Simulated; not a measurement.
## CaSe: response to strain

The parent structure is CaSe in the rock salt structure (space group Fm-3m, No. 225; a = 5.958 Å). Axes: x, y, z lie along the cube axes.

Strains are applied to the cell and any free atomic positions relax; under biaxial strain the out-of-plane vector relaxes too.

The values are results of PBE, PAW, 420 eV (no spin-orbit coupling), not measurements.

Candidates:
(a) biaxial strain +1.25 %, plane normal [111], relaxed out of plane
(b) biaxial strain −1.25 %, plane normal [111], relaxed out of plane
(c) biaxial strain +0.83 %, plane normal [111], relaxed out of plane

Question: Order them by out-of-plane strain, lowest first.

Answer: (a) biaxial strain +1.25 %, plane normal [111], relaxed out of plane (-0.89 %), (c) biaxial strain +0.83 %, plane normal [111], relaxed out of plane (-0.59 %), (b) biaxial strain −1.25 %, plane normal [111], relaxed out of plane (+0.90 %)

No phonon test of stability was made.
